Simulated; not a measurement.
A 65-atom cell of Si interstitial started as a split pair with Si + B on the Si site in silicon, charge +1, off equilibrium (a step of a relaxation). Method: PBE, PAW (plane waves to 420 eV). 2×2×2 shifted k-points, no spin polarisation. The relaxation began from the geometry relaxed at the charge before, with small random moves. Other starts of this defect can end lower.

```
65
Lattice="10.940 0.000 0.000 0.000 10.940 0.000 0.000 0.000 10.940" Properties=species:S:1:pos:R:3 pbc="T T T"
Si     0.167     2.590     2.603
B      1.489     1.438     1.459
Si     1.381     4.072     4.071
Si     2.649     0.157     2.627
Si     2.627     2.655     0.183
Si     4.078     1.379     4.071
Si     4.072     4.074     1.385
Si     0.031     0.032     5.465
Si     0.046     2.764     8.223
Si     1.391     1.387     6.842
Si     1.379     4.066     9.665
Si     2.759     0.050     8.218
Si     2.761     2.764     5.480
Si     4.066     1.440     9.634
Si     4.123     4.122     6.849
Si     0.027     5.470     0.028
Si     0.041     8.218     2.761
Si     1.382     6.838     1.386
Si     1.422     9.670     4.093
Si     2.760     5.477     2.755
Si     2.760     8.217     0.037
Si     4.123     6.860     4.120
Si     4.095     9.672     1.405
Si     0.017     5.448     5.444
Si     0.062     8.187     8.173
Si     1.414     6.796     6.787
Si     1.406     9.645     9.652
Si     2.753     5.462     8.242
Si     2.749     8.247     5.460
Si     4.112     6.853     9.581
Si     4.113     9.585     6.851
Si     5.473     0.028     0.025
Si     5.480     2.754     2.761
Si     6.844     1.386     1.389
Si     6.858     4.124     4.120
Si     8.225     0.047     2.760
Si     8.222     2.758     0.047
Si     9.654     1.414     4.105
Si     9.641     4.079     1.367
Si     5.442     0.010     5.444
Si     5.459     2.755     8.234
Si     6.789     1.416     6.793
Si     6.856     4.107     9.589
Si     8.183     0.063     8.174
Si     8.247     2.747     5.455
Si     9.641     1.446     9.638
Si     9.586     4.107     6.848
Si     5.445     5.442     0.010
Si     5.454     8.244     2.755
Si     6.788     6.795     1.421
Si     6.850     9.591     4.105
Si     8.242     5.455     2.755
Si     8.183     8.178     0.065
Si     9.594     6.851     4.112
Si     9.635     9.590     1.423
Si     5.488     5.484     5.488
Si     5.485     8.221     8.212
Si     6.847     6.854     6.849
Si     6.842     9.596     9.592
Si     8.219     5.480     8.215
Si     8.214     8.214     5.485
Si     9.596     6.840     9.598
Si     9.594     9.600     6.833
Si    -1.175    -1.130    -1.118
Si     0.283     0.251     0.292
```

Question: Which atoms (counted from 1) feel the largest forces, and how much energy is released by the end of this relaxation?

Answer: 
| atom | Fx | Fy | Fz | size (eV/Å) |
|---|---|---|---|---|
| Si23 | -0.15 | -0.49 | -0.05 | 0.52 |
| Si39 | 0.04 | -0.11 | 0.49 | 0.50 |
| Si55 | -0.25 | 0.32 | 0.27 | 0.49 |
| Si11 | 0.32 | 0.20 | -0.28 | 0.47 |
| Si38 | -0.10 | -0.12 | -0.44 | 0.47 |
| Si27 | 0.24 | -0.18 | -0.33 | 0.45 |
| Si19 | -0.13 | -0.31 | -0.28 | 0.44 |
Relaxation lowers the energy by 0.13 eV.
